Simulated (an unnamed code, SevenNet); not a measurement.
## Si (P6₃/mmc, No. 194, 4 atoms in the cell; start mp-165; another form than the element's usual one): lattice parameter a by level of theory

No measured value is used here.

```csv
level (code),value (Å)
SevenNet-0,3.848
LDA (unnamed code),3.802
PBE (unnamed code),3.851
PBE-D3(BJ) (unnamed code),3.815
r²SCAN+rVV10 (unnamed code),3.825
r²SCAN0 (unnamed code),3.820
```

SevenNet-0, PBE, PBE-D3(BJ), r²SCAN0: the relaxation could not lower the start's symmetry, so the cell can be a saddle point above a distorted one. Cutoffs and k meshes differ between the levels. The unnamed code's density-functional and Hartree–Fock values are scalar-relativistic unless marked +SOC, with PAW data made under PBE.

Machine-learned potentials (SevenNet-0) are trained on DFT data: a solid inside that data is no test of them.

A start named mp-… is a Materials Project structure, which need not be a measured phase.

The unnamed code is a quantum-chemistry and plane-wave program.
